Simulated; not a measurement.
Consider SnSe2 in the CdI2 type structure (space group P-3m1, No. 164; a = 3.8258 Å, c = 6.2309 Å; layered, stacked along the Cartesian z axis).

Levels (PAW): r2SCAN+rVV10 (500 eV, no SOC); HSE06 (420 eV, no spin-orbit coupling).

Its gap is 0.94 eV with r2SCAN+rVV10 and 1.34 eV with HSE06.

Perturbation: a free-standing slab of 3 layers (9 atoms, 3 a layer) is cut normal to the stacking axis, with 15 Å of vacuum and the in-plane cell relaxed.

With r2SCAN+rVV10 the gap becomes 0.99 eV.

Q: If the HSE06 correction stayed the same, what would the HSE06 gap be, and what does the HSE06 run give?

A: A rigid correction of +0.40 eV gives 1.39 eV. The HSE06 run gives 1.36 eV. The difference is small beside the HSE06 correction, but not beside the slab's own small effect on the gap, so this does not show that the two effects add.

Single points use the geometry relaxed with r2SCAN+rVV10. HSE06 was sampled on its mesh, a few special points and the semilocal edge points, so its gap is an upper bound. Stability against distortions was not tested.
